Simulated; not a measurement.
Consider the following.

```
TlBr
1.0
    4.48752     1.51482     1.51482
    1.51482     4.48752     1.51482
    1.51482     1.51482     4.48752
Tl Br
1 1
Cartesian
  0.00000   0.00000   0.00000
  3.75858   3.75858   3.75858
```

Calculation: PBEsol+D3BJ with spin-orbit coupling, rigid bands (plane waves, PAW). Condition of this run: uniaxial stress along [111] of -2 GPa (compression positive) (the target of the relaxation). Cell: cell and atoms relaxed with PBEsol+d3bj, then loaded as said. This is a rocksalt-type form of TlBr, stretched along [111], not the CsCl-type phase that is stable at ambient conditions. Masses are given as the arithmetic mean of the three principal values of the conductivity mass tensor.

Task: What conductivity effective mass do dilute electrons have at 300 K?

Result: 0.27 mₑ.

Task: What conductivity effective mass do dilute holes have at 300 K?

Result: 0.40 mₑ.

Task: And the band gap?

Result: 0.60 eV at this level; semilocal functionals usually fall short of the measured gap.

Both carriers are lighter along [111] than across it, so a mass taken from the mean conductivity would be smaller than the mean given here, above all for holes. Rigid bands, one relaxation time for all states, no polarons. Geometry: cell and atoms relaxed with PBEsol+D3(BJ).
